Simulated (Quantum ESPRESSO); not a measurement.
Input and output of a zone-centre phonon calculation for Fe3Si (Fm-3m, 4 atoms in the cell) (Quantum ESPRESSO).

Level of theory: LDA (PZ), PSlibrary PAW (LDA) pseudopotentials (plane waves; Quantum ESPRESSO).

```yaml
crystal:
  lattice:
    - [-2.79963, 0.00000, 2.79963]
    - [0.00000, 2.79963, 2.79963]
    - [-2.79963, 2.79963, 0.00000]
  atoms:
    - { symbol: Fe, position: [0.75000, 0.75000, 0.75000], spin: 4.0 }
    - { symbol: Fe, position: [0.25000, 0.25000, 0.25000], spin: 4.0 }
    - { symbol: Fe, position: [0.50000, 0.50000, 0.50000], spin: 4.0 }
    - { symbol: Si, position: [0.00000, 0.00000, 0.00000] }
```
(The spins are starting values, not results.)

Reference input (self-consistent single point, DFT, LDA (PZ), plane waves, PSlibrary PAW (LDA) pseudopotentials): ecutwfc = 55 Ry; ecutrho = 330 Ry; occupations = smearing; smearing = gauss; degauss = 0.0073499 Ry; nspin = 2; potentials = {Fe: Fe.pz-n-kjpaw_psl.1.0.0.UPF, Si: Si.pz-n-kjpaw_psl.1.0.0.UPF}; K_POINTS = automatic 5 5 5 0 0 0; conv_thr = 1e-10 Ry; mixing_beta = 0.3. This run's input differs from it in these lines:

```diff
@@ -13,4 +13,4 @@
     ntyp = 2
-    ecutwfc = 55
-    ecutrho = 330
+    ecutwfc = 28
+    ecutrho = 168
     occupations = 'smearing'
```

Step 2 (ph.x):

```fortran
phonons at the zone centre
&inputph
    prefix = 'Fe3Si'
    outdir = './work'
    tr2_ph = 1.0d-14
    fildyn = 'dyn.G'
/
0.0 0.0 0.0
```

Step 3 (dynmat.x):

```fortran
&input
    fildyn = 'dyn.G'
    asr = 'crystal'
/
```

Output (repeated stretches shortened):

Output of step 1:

```
     Self-consistent Calculation

     iteration #  1     ecut=    28.00 Ry     beta= 0.30

     Threshold (ethr) on eigenvalues was too large:
     Diagonalizing with lowered threshold

     total energy              =    -456.38018181 Ry
     estimated scf accuracy    <       0.27528756 Ry

     total magnetization       =     6.24 Bohr mag/cell
     absolute magnetization    =     6.44 Bohr mag/cell

     iteration #  2     ecut=    28.00 Ry     beta= 0.30

     total energy              =    -456.41836189 Ry
     estimated scf accuracy    <       0.10094414 Ry

     total magnetization       =     6.22 Bohr mag/cell
   [... lines left out ...]

     iteration # 64     ecut=    28.00 Ry     beta= 0.30

     total energy              =    -456.49573125 Ry
     estimated scf accuracy    <          4.3E-10 Ry

     total magnetization       =     4.13 Bohr mag/cell
     absolute magnetization    =     4.30 Bohr mag/cell

     iteration # 65     ecut=    28.00 Ry     beta= 0.30

     Magnetic moment per site  (integrated on atomic sphere of radius R)
     atom   1 (R=0.179)  charge=  6.5221  magn=  0.8717
     atom   2 (R=0.179)  charge=  6.5221  magn=  0.8717
     atom   3 (R=0.179)  charge=  6.4087  magn=  2.4009
     atom   4 (R=0.179)  charge=  2.0256  magn= -0.0216
     End of self-consistent calculation

     the Fermi energy is    13.6647 ev

!    total energy              =    -456.49573125 Ry
     estimated scf accuracy    <          5.9E-11 Ry
     smearing contrib. (-TS)   =      -0.00208787 Ry
     internal energy E=F+TS    =    -456.49364338 Ry

     total magnetization       =     4.13 Bohr mag/cell
     absolute magnetization    =     4.30 Bohr mag/cell

     convergence has been achieved in  65 iterations

     Forces acting on atoms (cartesian axes, Ry/au):

     atom    1 type  1   force =     0.00000000    0.00000000    0.00000000
   [... zero for the other atoms too ...]

     Total force =     0.000000     Total SCF correction =     0.000000

          total   stress  (Ry/bohr**3)                   (kbar)     P=     -377.11
  -0.00256354   0.00000000   0.00000000         -377.11        0.00        0.00
  -0.00000000  -0.00256354   0.00000000           -0.00     -377.11        0.00
   0.00000000  -0.00000000  -0.00256354            0.00       -0.00     -377.11

   JOB DONE.
```

Output of step 2:

```
     Reading xml data from directory:

     ./work/Fe3Si.save/
     file Fe.pz-n-kjpaw_psl.1.0.0.UPF: wavefunction(s)  4S 4P 3D renormalized
     file Si.pz-n-kjpaw_psl.1.0.0.UPF: wavefunction(s)  3S 3P renormalized

     G-vector sticks info
     --------------------
     sticks:   dense  smooth     PW     G-vecs:    dense   smooth      PW
     Sum         649     433    139                10969     5961    1067

     Reading collected, re-writing distributed wavefunctions in ./work/

     Number and degeneracy of irreps per q-point
       N         xq(1)         xq(2)         xq(3)   N irreps
       1   0.000000000   0.000000000   0.000000000       4
        3   3   3   3

     Calculation of q =    0.0000000   0.0000000   0.0000000

     phonons at the zone centre

   [... lines left out ...]
     Shape of augmentation charge: PSQ
     Using radial grid of 1141 points,  6 beta functions with:
     Q(r) pseudized with 0 coefficients

     Mode symmetry, O_h (m-3m)  point group:

     Atomic displacements:
     There are    4 irreducible representations

     Representation     1      3 modes -  To be done

     Representation     2      3 modes -  To be done

     Representation     3      3 modes -  To be done

     Representation     4      3 modes -  To be done

     Alpha used in Ewald sum =   1.6000
     Representation #   1 modes #   1   2   3

     Self-consistent Calculation

      iter #   1   av.it.:  10.8
      thresh= 1.000E-02 alpha_mix =  0.700 |ddv_scf|^2 =  1.046E-06

      iter #   2   av.it.:  19.2
      thresh= 1.023E-04 alpha_mix =  0.700 |ddv_scf|^2 =  1.109E-07

   [... 3 blocks of this kind left out ...]

      iter #   6   av.it.:  19.6
      thresh= 2.256E-08 alpha_mix =  0.700 |ddv_scf|^2 =  2.790E-16
     End of self-consistent calculation

     Convergence has been achieved

     Representation #   2 modes #   4   5   6

   [... 2 blocks of this kind left out ...]

     Self-consistent Calculation

      iter #   1   av.it.:  10.1
      thresh= 1.000E-02 alpha_mix =  0.700 |ddv_scf|^2 =  3.670E-07

      iter #   2   av.it.:  18.4
      thresh= 6.058E-05 alpha_mix =  0.700 |ddv_scf|^2 =  1.180E-08

   [... 3 blocks of this kind left out ...]

      iter #   6   av.it.:  18.4
      thresh= 5.151E-08 alpha_mix =  0.700 |ddv_scf|^2 =  2.323E-15

     End of self-consistent calculation

     Convergence has been achieved

     Number of q in the star =    1
     List of q in the star:
          1   0.000000000   0.000000000   0.000000000

     Diagonalizing the dynamical matrix

     q = (    0.000000000   0.000000000   0.000000000 )

   [... lines left out ...]
     freq (   11) =       9.142782 [THz] =     304.970380 [cm-1]
     freq (   12) =       9.142782 [THz] =     304.970380 [cm-1]
 **************************************************************************

     Mode symmetry, O_h (m-3m)  point group:

     freq (   1-   3) =          5.6  [cm-1]   --> T_1u G_15  G_4- I
     freq (   4-   6) =        230.0  [cm-1]   --> T_1u G_15  G_4- I
     freq (   7-   9) =        235.5  [cm-1]   --> T_2g G_25' G_5+ R
     freq (  10-  12) =        305.0  [cm-1]   --> T_1u G_15  G_4- I
   JOB DONE.
```

Output of step 3:

```
     diagonalizing the dynamical matrix ...

 q =      0.00000000     0.00000000     0.00000000
 **************************************************************************
     freq (    1) =      -0.000000 [THz] =      -0.000004 [cm-1]
 (  0.040010   0.000000     0.482211   0.000000     0.125982  -0.000000   )
 (  0.040010   0.000000     0.482211   0.000000     0.125982  -0.000000   )
 (  0.040010   0.000000     0.482211   0.000000     0.125982  -0.000000   )
 (  0.040010   0.000000     0.482211   0.000000     0.125982  -0.000000   )
     freq (    2) =      -0.000000 [THz] =      -0.000000 [cm-1]
 (  0.498394   0.000000    -0.039080   0.000000    -0.008700   0.000000   )
 (  0.498394   0.000000    -0.039080   0.000000    -0.008700   0.000000   )
   [... lines left out ...]
 ( -0.882130   0.000000     0.349178  -0.000000    -0.000000   0.000000   )
     freq (   12) =       9.143260 [THz] =     304.986336 [cm-1]
 (  0.081832   0.000000     0.206732   0.000000    -0.000000   0.000000   )
 (  0.081832   0.000000     0.206732   0.000000    -0.000000   0.000000   )
 (  0.011941   0.000000     0.030168   0.000000     0.000000   0.000000   )
 ( -0.349178   0.000000    -0.882130   0.000000     0.000000   0.000000   )
 **************************************************************************
```

The run converged in 65 iterations. 

Summary of the result:
| Quantity | Result |
|---|---|
| Free energy E − TS | -6210.9408 eV |
| Fermi level (on the code's own zero) | 13.66 eV |
| Pressure | -37.71 GPa |
| Size of the cell's spin moment | 4.13 μB |
| Site moments (μB, in the program's spheres or projections) | Fe 0.87, Fe 0.87, Fe 2.40, Si -0.02 |
| Zone-centre frequencies (cm⁻¹; negative means imaginary) | 0, 0, 0, 230, 230, 230, 236, 236, 236, 305, 305, 305 |

The starting cell comes from a database of computed structures (which also holds hypothetical and non-ambient phases and stackings), without a prior relaxation at this level. Its lattice was rescaled by up to half a per cent. The magnetic order is the one reached from the typed start; others were not searched systematically.

The cutoff of 28 Ry is far too low for converged results: at 55 Ry the same cell has a pressure of -15.96 GPa and a spin moment of 4.64 μB.

These are the values that this program gave, and no reference: phonons of magnets with augmentation charges are unreliable in this version.
